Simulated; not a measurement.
# Response to strain in CrB2

Base system: CrB$_{2}$ (space group P6/mmm, No. 191; a = 2.959 Å, c = 2.924 Å; ferromagnetic; relaxed with 0.1 eV smearing). Axes: x lies along a and z along c of the hexagonal cell.

Strains are applied to the cell and any free atomic positions relax; under biaxial strain the out-of-plane vector relaxes too.

Level of theory: PBEsol (PAW, spin-orbit coupling left out).

Notes on the quantities. pressure: mean of the normal stresses, compression positive.

| case | largest site moment | pressure | space group | volume per atom |
|---|---|---|---|---|
| base | 0.58 μB | 0.0 GPa | P6/mmm (No. 191) | 7.39 Å³ |
| biaxial strain −3.08 %, plane normal [001], relaxed out of plane | 0.67 μB | 14.0 GPa | P6/mmm (No. 191) | 7.16 Å³ |
| biaxial strain −1.22 %, plane normal [001], relaxed out of plane | 0.66 μB | 4.6 GPa | P6/mmm (No. 191) | 7.32 Å³ |
| uniaxial strain ε_xx = −0.92 % | 0.56 μB | 3.1 GPa | Cmmm (No. 65) | 7.32 Å³ |
| uniaxial strain ε_yy = +5.37 % | 0.71 μB | -14.8 GPa | Cmmm (No. 65) | 7.78 Å³ |
| uniaxial strain ε_zz = −1.89 % | (withheld) | (withheld) | P6/mmm (No. 191) | 7.25 Å³ |
| tensor shear ε_yz = −2.51 % | 0.55 μB | 0.8 GPa | C2/m (No. 12) | 7.38 Å³ |

Q: What belongs in the blanks?

A: 
- uniaxial strain ε_zz = −1.89 %, largest site moment: 0.39 μB
- uniaxial strain ε_zz = −1.89 %, pressure: 4.4 GPa

The magnetic state is the one reached from the starting moments; the real material's order can differ, and small cells can't hold many antiferromagnetic ones. Whether these cells are dynamically stable was not tested.
